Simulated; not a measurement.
The parent structure is AlN in the zinc blende structure (space group F-43m, No. 216; a = 4.4032 Å).

The other end (x = 1) is GaN in the zinc blende structure (space group F-43m, No. 216): 11.76 Å³/atom, gap 1.54 eV; this end may not be an ambient phase.

All numbers come from Kohn–Sham DFT with the PBE functional, run with PAW and 420 eV plane waves, without spin-orbit coupling.

Base values:

| Item | Result |
|---|---|
| Shortest interatomic distance | 1.907 Å |
| Electron mass | 0.53 mₑ along k, 0.33 mₑ across (at X) |
| Band gap | 3.31 eV |

One thing is altered: a fraction x = 0.75 of the Al sites is given to Ga, ordered in a cell of 8 atoms (starting symmetry Amm2) and fully relaxed.

Tabulated Pauling electronegativity and covalent radius: Al 1.61, 1.21 Å; Ga 1.81, 1.22 Å.

Starting cell:

```
CELL_PARAMETERS angstrom
      0.00000    -2.25653    -2.25653
     -4.51305     2.25653    -2.25653
      4.51305     2.25653    -2.25653
ATOMIC_POSITIONS crystal
  N  0.50000 0.62500 0.37500
  N  0.00000 0.62500 0.87500
  N  0.00000 0.12500 0.37500
  N  0.50000 0.12500 0.87500
  Ga 0.00000 0.00000 0.00000
  Ga 0.50000 0.00000 0.50000
  Al 0.50000 0.50000 0.00000
  Ga 0.00000 0.50000 0.50000
```

Problem. What happens to the shortest interatomic distance, electron mass and band gap?

Solution. The shortest interatomic distance increases by 0.0047 Å (1.907 Å → 1.911 Å); the electron mass becomes 0.18 mₑ along a, 0.18 mₑ along b, 0.19 mₑ along c (at Γ) (base: 0.53 mₑ along k, 0.33 mₑ across (at X)); the band gap decreases by 1.28 eV (3.31 eV → 2.03 eV).

Each cell is one ordered arrangement of few atoms, which overstates ordering effects compared with a random alloy. Effective masses come from finite differences of ±0.01 Å⁻¹. Along k means along the line from Γ to the band edge. No phonon test of stability was made. This is not the structure that AlN has at room temperature and ambient pressure. This is not the structure that GaN has at room temperature and ambient pressure.
